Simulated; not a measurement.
Take CaO in the rock salt structure (space group Fm-3m, No. 225; a = 4.831 Å) as the base. Axes: x, y, z lie along the cube axes.

Calculations: PBE, without spin-orbit coupling.

For the base:

The band gap comes out as 3.66 eV and the valence-band top at Γ comes out as 0.00, 0.00, 0.00 eV.

Perturbation: compressive biaxial strain of 2.50 % in the plane normal to [111], as in epitaxy on a mismatched substrate; the out-of-plane cell vector and the atoms relax.

How does this affect the in-plane stress?

The mean in-plane stress (compression positive) amounts to +6.3 GPa.

Estimate the effect on the band gap.

The band gap falls by 0.07 eV, from 3.66 eV to 3.59 eV.

Predict the new valence-band top at Γ.

The valence-band top at Γ (three highest levels, from the VBM) changes from 0.00, 0.00, 0.00 eV to 0.00, 0.00, -0.14 eV.

Whether these cells are dynamically stable was not tested.
